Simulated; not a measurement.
Response to strain in ZnSe

Base system: ZnSe in the zinc blende structure (space group F-43m, No. 216).

```xyz
2
Lattice="0.0000 2.8167 2.8167 2.8167 0.0000 2.8167 2.8167 2.8167 0.0000" Properties=species:S:1:pos:R:3 pbc="T T T"
Zn     0.0000     0.0000     0.0000
Se     1.4083     1.4083     1.4083
```

Cartesian axes are those of the cell as printed.

Strains are applied to the cell and any free atomic positions relax.

Level of theory: PBEsol (plane waves to 420 eV, PAW, no SOC).

Candidates:
(a) tensor shear ε_xy = +2.00 %
(b) tensor shear ε_xy = +1.14 %
(c) tensor shear ε_xy = +0.29 %
(d) tensor shear ε_xy = +1.43 %

Notes on the quantities. energy relative to the base: free energy F.

Problem. Order them by energy relative to the base, lowest first.

Solution. (c) tensor shear ε_xy = +0.29 % (+0.1 meV/atom), (b) tensor shear ε_xy = +1.14 % (+1.4 meV/atom), (d) tensor shear ε_xy = +1.43 % (+2.3 meV/atom), (a) tensor shear ε_xy = +2.00 % (+4.4 meV/atom)

Whether these cells are dynamically stable was not tested.

The program is a code for electronic structure.
